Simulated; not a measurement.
# ZnSe with two functionals, tensor shear ε_yz = +2.84 %

Take ZnSe in the zinc blende structure (space group F-43m, No. 216; a = 5.733 Å) as the base. Axes: x, y, z lie along the cube axes.

(Cell as relaxed with PBE.)

Levels (PAW, earlier PAW set): PBE (420 eV, no spin-orbit coupling); r2SCAN (500 eV, no spin-orbit coupling).

Each level relaxes its own structure.

```json
[
 {"base": "volume per atom", "PBE": "23.55 Å³", "r2SCAN": "22.74 Å³"},
 {"base": "lattice parameter a", "PBE": "5.733 Å", "r2SCAN": "5.666 Å"},
 {"base": "band gap", "PBE": "1.15 eV", "r2SCAN": "1.86 eV"}
]
```

It is then changed as follows: a pure shear with ε_yz = ε_zy = 0.0284, atoms relaxed at fixed cell.

| quantity | PBE | r2SCAN |
|---|---|---|
| shift of the gap caused by the change | -0.19 eV | -0.22 eV |
| band gap | 0.96 eV | 1.65 eV |
| shortest interatomic distance | 2.467 Å | 2.440 Å |
| valence-band top at Γ (three highest levels, from the VBM) | 0.00, -0.19, -0.31 eV | 0.00, -0.20, -0.34 eV |
| stress (xx, yy, zz, yz, xz, xy; compression positive) | (-0.01, 0.07, 0.07, -2.12, 0.00, 0.00) GPa | (-0.03, 0.07, 0.07, -2.36, 0.00, 0.00) GPa |

PBE's shift of the gap caused by the change lies 0.03 eV above r2SCAN's; PBE's band gap lies 0.684 eV below r2SCAN's; PBE's shortest interatomic distance lies 0.027 Å above r2SCAN's (1.1 %). Neither level is exact; r2SCAN is the comparison here, not a measurement.

The cells carry an imposed strain or load. Semilocal Kohn–Sham gaps tend to fall short of experiment. Whether these cells are dynamically stable was not tested.
